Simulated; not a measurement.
SnO2 under load (space group P4_2/mnm), PBEsol with spin-orbit coupling, rigid bands. Condition of this run: hydrostatic pressure 10 GPa (the target of the relaxation). Band gap 1.43 eV, N_c = 2.55e18 cm⁻³ and N_v = 4.29e19 cm⁻³ at 300 K, conductivity masses along z (a = (4.68, 0.00, 0.00) Å; b = (0.00, 4.68, 0.00) Å; c = (0.00, 0.00, 3.19) Å) of 0.197 mₑ (electrons) and 1.80 mₑ (holes). Take k_BT = 0.02585 eV.

Question: What thermal injection velocity √(2k_BT/πm) limits a ballistic channel along the direction named?

Answer: 1.21e7 cm/s for electrons and 4.01e6 cm/s for holes, a ratio of √(m_h/m_e) = 3.02, for dilute carriers.

Question: A film of it is 8 nm thick, with its normal along the direction named. Estimate the confinement energies in an infinite well.

Answer: ħ²π²/(2m t²) = 0.376 eV·nm²/(m/mₑ × t²) gives 29.8 meV for electrons and 3.26 meV for holes, so the gap would widen to about 1.46 eV. Finite barriers and nonparabolic bands lower this, and with several valleys or bands the heaviest mass along the normal sets the lowest level, not this average.

Question: What built-in voltage has an abrupt junction with N_A = 1e17 and N_D = 1e17 cm⁻³, all dopants ionised?

Answer: V_bi = E_g/e − (k_BT/e) ln(N_c N_v/(N_A N_D)) = 1.43 − 0.02585 × 9.30 = 1.19 V, for the computed gap.

Rigid bands with the computed gap; masses take one relaxation time for all states.
